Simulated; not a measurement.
# Co on the 1x1 (110) surface of zinc-blende InP (cut with top plane In + P), one in a 2x1 cell, started at the site 'bridge In-P (span 5.2 Å)'

Host crystal: zinc-blende InP, with a band gap (PBE, scalar-relativistic without spin-orbit coupling).

Computed with PBE (plane waves to 420 eV, PAW).

Model: 21-atom slab, 8.9 Å thick at the start under the adsorbate (thin: gaps and levels are the slab's own), 3x4x1 mesh, Fermi-Dirac 0.01 eV, dipole correction, 8 atoms held, the rest relaxed; no symmetry held; spin-polarised, ending with about 1.0 μB a cell; orders that need a larger cell were not tried, no spin-orbit, no U, no dispersion correction. The slab shows a small gap of about 0.05 eV on its mesh, which a denser mesh may close. At the end it is bonded to 3 In + 3 P. In PBE it is, or lies within 0.03 eV of, the lowest of the starts that converged.

```
Property                                                                                                                                                                                  Result
-------------------------------------------------------------------------------------------------------------------------------  ---------------------------------------------------------------
energy of the end state, in which the adsorbate ended below the top plane of the host, against an atom of hcp Co, ferromagnetic                                                       136 kJ/mol
work function of the top face                                                                                                                                                            4.55 eV
change of the step from the bottom to the top vacuum level, against the clean slab                                                                                                      -0.14 eV
energy released by relaxation                                                                                                                                                            1.98 eV
height of the binding atom over the mean of the host atoms within 0.3 Å of the top one                                                                                                  -0.686 Å
largest move of a host atom                                                                                                                                                               0.68 Å
note                                                                                                                             in the relaxation the adsorbate left its starting site by 1.3 Å
cost                                                                                                                                                               around 2.2 core-hours (rough)
```

A negative adsorption energy means that the adsorbate is more stable on the surface than in its reference.
